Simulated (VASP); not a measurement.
# HfO2: transverse stress against strain

HfO2 (fluorite, Fm-3m, 10.876 Å³/atom at rest, cube axes along x, y and z) under an equal strain ε along x and y, with z held. PBE in VASP (plane waves, PAW), 600 eV, 10×10×10 Γ-centred mesh, Gaussian smearing 0.05 eV; ions are relaxed within the symmetry of each cell. Stress is positive for a compressed cell.

Here s stands for strain and y for stress zz.

```
strain (%)  stress zz (GPa)
----------  ---------------
-3.00                     ?
-1.50                  2.98
-1.00                  1.82
-0.50                  0.75
0.00                  -0.25
0.50                  -1.17
1.00                  -2.03
1.50                  -2.82
```

Problem. Fit y against s with a straight line, and predict the withheld value at s = -3.00.

Solution. Means: s 0, y -0.103. About the means, the sum of products is -13.510 and the sum of squares of s is 7.0000; the slope is their ratio. Least squares gives y = -0.103 - 1.9300·s. Residuals (row less fit): 0.188, -0.007, -0.112, -0.147, -0.102, 0.003, 0.178; standard error 0.149 (degrees of freedom: 5). The slope gives the elastic constant 2C12 = 193 ± 6 GPa. At the withheld row, y = -0.103 - 1.9300 × (-3.0) = 5.687 GPa. The calculation gives 6.96 GPa, 1.273 GPa above the prediction (13.0 % of the range of y in the table). The row lies outside the fitted rows, so this is an extrapolation. From the scatter of the fitted rows alone, a prediction at this place has a standard error of 0.233 GPa, so the miss is 5.5 times that.

One order more, fitted to all 13 runs of the series, follows each within 0.04, so the miss is the next term of a smooth law. The primitive cell can neither tilt nor turn polar against its symmetry, as such crystals can under strain. HfO2 is here the high-temperature cubic form, which is unstable at 0 K; the monoclinic form is the stable one. Rows are the converged runs of the series near zero and its far end; series whose fitted rows scatter by over a few per cent of the range, as at a crossing or softening among them, aren't shown in this form. Most that stay on the fit to the last digits aren't either.
